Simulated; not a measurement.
**Mg2Si: pressure series**

Consider Mg2Si (space group Fm-3m, No. 225; a = 6.338 Å).

Cell and atoms are relaxed at each pressure.

The values are results of r2SCAN (PAW; 500 eV plane waves; scalar-relativistic without spin-orbit coupling), not measurements.

Q: Only one of these has no band gap. Which?
A) pressure 15 GPa
B) pressure 7 GPa
C) pressure 100 GPa

A: C, pressure 100 GPa. Computed: pressure 100 GPa: zero; pressure 7 GPa: 0.32 eV; pressure 15 GPa: 0.20 eV

A case with no gap was solved on a k-mesh chosen for an insulator, which is coarse for it. Load acts through the strain it causes; cell and atoms are relaxed under it. No phonon test of stability was made. Competing high-pressure phases were not computed. All final runs are without spin polarisation. The zero or small gap of Mg2Si under pressure 15 GPa can change with the level of theory.
